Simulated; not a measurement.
# A computed series for Si: pressure series

The reference is Si (space group Ia-3, No. 206).

```xyz
8
Lattice="-3.3292 3.3292 3.3292 3.3292 -3.3292 3.3292 3.3292 3.3292 -3.3292" Properties=species:S:1:pos:R:3 pbc="T T T"
Si     0.6757     0.6757     0.6757
Si    -0.6757     2.6535     0.6757
Si     0.6757    -0.6757     2.6535
Si     2.6535     0.6757    -0.6757
Si     2.6535     2.6535     2.6535
Si     0.6757     4.0048    -0.6757
Si    -0.6757     0.6757     4.0048
Si     4.0048    -0.6757     0.6757
```

Cell and atoms are relaxed at each pressure.

Levels (PAW, earlier PAW set): PBE (420 eV, scalar-relativistic without spin-orbit coupling); PBEsol (420 eV, without spin-orbit coupling).

The base cell above is that of PBE; each level relaxes its own structures.

```json
[
 {"case": "pressure −2 GPa", "volume per atom, PBE": "18.92 Å³", "volume per atom, PBEsol": "18.40 Å³"},
 {"case": "pressure −1 GPa", "volume per atom, PBE": "18.67 Å³", "volume per atom, PBEsol": "18.18 Å³"},
 {"case": "pressure 0.3 GPa", "volume per atom, PBE": "18.39 Å³", "volume per atom, PBEsol": "(withheld)"},
 {"case": "pressure 0.7 GPa", "volume per atom, PBE": "18.30 Å³", "volume per atom, PBEsol": "(withheld)"},
 {"case": "pressure 1.5 GPa", "volume per atom, PBE": "18.14 Å³", "volume per atom, PBEsol": "(withheld)"},
 {"case": "pressure 3 GPa", "volume per atom, PBE": "17.85 Å³", "volume per atom, PBEsol": "17.43 Å³"},
 {"case": "pressure 5 GPa", "volume per atom, PBE": "17.50 Å³", "volume per atom, PBEsol": "(withheld)"},
 {"case": "pressure 7.5 GPa", "volume per atom, PBE": "17.11 Å³", "volume per atom, PBEsol": "16.75 Å³"},
 {"case": "pressure 10 GPa", "volume per atom, PBE": "16.75 Å³", "volume per atom, PBEsol": "16.41 Å³"}
]
```

Problem. Complete the table.

Solution. 
- pressure 0.3 GPa, volume per atom, PBEsol: 17.92 Å³
- pressure 0.7 GPa, volume per atom, PBEsol: 17.85 Å³
- pressure 1.5 GPa, volume per atom, PBEsol: 17.70 Å³
- pressure 5 GPa, volume per atom, PBEsol: 17.11 Å³

PBE lies above PBEsol in every row, by 0.34 Å³ to 0.52 Å³. They put the cases in the same order.

Load acts through the strain it causes; cell and atoms are relaxed under it. Stability against distortions was not tested. Competing high-pressure phases were not computed. This is not the structure that Si has at room temperature and ambient pressure.
